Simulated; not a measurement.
The reference is In₂Pt (space group Fm-3m, No. 225).

```xyz
3
Lattice="0.0000 3.2022 3.2022 3.2022 0.0000 3.2022 3.2022 3.2022 0.0000" Properties=species:S:1:pos:R:3 pbc="T T T"
In     1.6011     1.6011     1.6011
In     4.8032     4.8032     4.8032
Pt     0.0000     0.0000     0.0000
```

All numbers come from r2SCAN, no spin-orbit coupling.

Base values:

```
Property               Value
-------------------  -------
Lattice parameter a  6.404 Å
```

Modification: a hydrostatic pressure of 60 GPa.

Problem. How does this affect the lattice parameter a?

Solution. The lattice parameter a shrinks by 0.563 Å to 5.841 Å.

Load acts through the strain it causes; cell and atoms are relaxed under it. Whether these cells are dynamically stable was not tested. Competing high-pressure phases were not computed. The final runs are not spin-polarised.
